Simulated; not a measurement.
**Mg under a change: pressure 3 GPa**

Start from Mg in the hcp (Mg type) structure (space group P6_3/mmc, No. 194; a = 3.186 Å, c = 5.224 Å).

Perturbation: a hydrostatic pressure of 3 GPa.

All numbers come from PBE (PAW; 420 eV plane waves; no SOC). Settings: 17×17×9 k-points, 0.05 eV Fermi–Dirac smearing.

Volume per atom: 21.37 Å³ (base 22.97 Å³)
Density: 1.89 g/cm³ (base 1.76 g/cm³)
Lattice parameter a: 3.113 Å (base 3.186 Å)
c/a ratio: 1.636 (base 1.639)
Shortest interatomic distance: 3.113 Å (base 3.186 Å)
Enthalpy H = E + PV relative to the base's energy: +0.41 eV/atom
Band gap: zero (base zero)

Load acts through the strain it causes; cell and atoms are relaxed under it. No phonon test of stability was made.
